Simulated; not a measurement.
CeSi₂ (I4₁/amd, No. 141)

Computed with r²SCAN+rVV10 (PAW).

Settings: plane-wave cutoff 500 eV, 14×14×14 k mesh, Fermi–Dirac smearing 0.05 eV, spin-polarised start, scalar-relativistic PAW data made under PBE.

Cell (relaxed at this level):

```yaml
crystal:
  lattice:
    - [-2.07206, 2.07206, 7.03159]
    - [2.07206, -2.07206, 7.03159]
    - [2.07206, 2.07206, -7.03159]
  atoms:
    - { symbol: Ce, position: [0.50000, 0.50000, 0.00000] }
    - { symbol: Ce, position: [0.25000, 0.75000, 0.50000] }
    - { symbol: Si, position: [0.83380, 0.33380, 0.50000] }
    - { symbol: Si, position: [0.08380, 0.08380, 0.00000] }
    - { symbol: Si, position: [0.91620, 0.91620, 0.00000] }
    - { symbol: Si, position: [0.66620, 0.16620, 0.50000] }
```

| Quantity | Result |
|---|---|
| volume per atom | 20.13 Å³/atom |
| equilibrium lattice constant a | 4.144 Å |
| lattice parameter c | 14.063 Å |

Note: the cell is for ferromagnetic order, with 0.79 μB on each Ce; this order was assumed, not searched for or taken from measurement; the 4f shell is treated without U or exact exchange, so its levels and filling can be wrong.

Spin–orbit coupling is not included.

Computed values are for the static lattice.

Cost on a shared machine: about 100 core-minutes (a rough figure).

The program is a first-principles code.
